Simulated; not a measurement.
For antifluorite Li₂Te, PBE (plane waves, PAW) gives:

| Quantity | Value |
|---|---|
| lattice constant a | 6.515 Å |
| bulk modulus B0 | 26.0 GPa |
| cohesive energy | 2.92 eV/atom |
| band gap at the measured cell | 2.51 eV |
| enthalpy of formation | -1.046 eV/atom |

**Question.** What does PBE0 (PAW) give for the same quantities?

**Answer.** 
- lattice constant a: 6.482 Å (falls by 0.5 %)
- bulk modulus: 27.5 GPa (increases by 5.8 %)
- cohesive energy: 2.94 eV/atom (is nearly the same)
- band gap at the measured cell: 3.84 eV (goes up by 1.33 eV)
- formation enthalpy: -1.191 eV/atom (moves by -0.145 eV/atom)

For comparison: lattice constant a 6.517 Å (measured, temperature not stated, not corrected to a static lattice; as tabulated in Syrotyuk et al. (2015), arXiv:1510.06546); formation enthalpy -1.229 eV/atom (measured, 298 K, copied from a table, unchecked, no zero-point or thermal correction; as tabulated in Wang et al. (2021), doi:10.1038/s41598-021-94550-5).

Changes are worked out from the printed values.

Unless a cell is named, each level is at its own relaxed cell (PBE 23.04, PBE0 22.69 Å³/atom).

Levels without +SOC leave out spin–orbit coupling, which shifts energies and cells of such heavy elements.

Levels without +SOC have no spin–orbit coupling; where heavier elements are present it shifts gaps, mostly down, and can invert bands. Density-functional gaps are differences of (generalised) Kohn–Sham levels.

The program's density-functional and Hartree–Fock values are scalar-relativistic unless marked +SOC, with PAW data made under PBE.
